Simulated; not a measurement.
Take KTaO₃ in the cubic perovskite structure (space group Pm-3m, No. 221; a = 3.9893 Å) as the base. Axes: x, y, z lie along the cube axes.

Structures relaxed with the program, r2SCAN, PAW, cutoff 500 eV, spin-orbit coupling left out, earlier PAW set.

Base:

Simulated powder pattern, Co Kα, λ = 1.79026 Å (kinematic, ideal powder, no thermal factors, no anomalous dispersion; the 14 strongest lines at most, above 2 %, up to 2θ = 90°):

```
2θ (°)  I/Imax (%)    hkl
------  ----------  -----
25.93           70  (100)
37.00          100  (110)
45.74          7.9  (111)
53.33           31  (200)
60.23           31  (210)
66.68           39  (211)
78.79           19  (220)
84.62           16  (221)
```

After one change:

Simulated powder pattern, Co Kα, λ = 1.79026 Å (kinematic, ideal powder, no thermal factors, no anomalous dispersion; the 14 strongest lines at most, above 2 %, up to 2θ = 90°):

```
2θ (°)  I/Imax (%)
------  ----------
25.13           74
26.21           33
35.83           53
36.63          100
44.94           12
51.58           33
53.94           14
58.21           17
58.76           16
60.39           15
64.91           41
66.46           19
77.87           19
83.37           13
```

**Question.** Name the change that was made.
(A) biaxial strain −4.49 %, plane normal [111], relaxed out of plane
(B) isotropic strain +5.40 %
(C) uniaxial strain ε_zz = +5.92 %
(D) biaxial strain +3.15 %, plane normal [001], relaxed out of plane

**Answer.** D, biaxial strain +3.15 %, plane normal [001], relaxed out of plane. Its volume per atom is 13.37 Å³ against 12.70 Å³, and its space group is P4/mmm (No. 123).

No phonon test of stability was made.
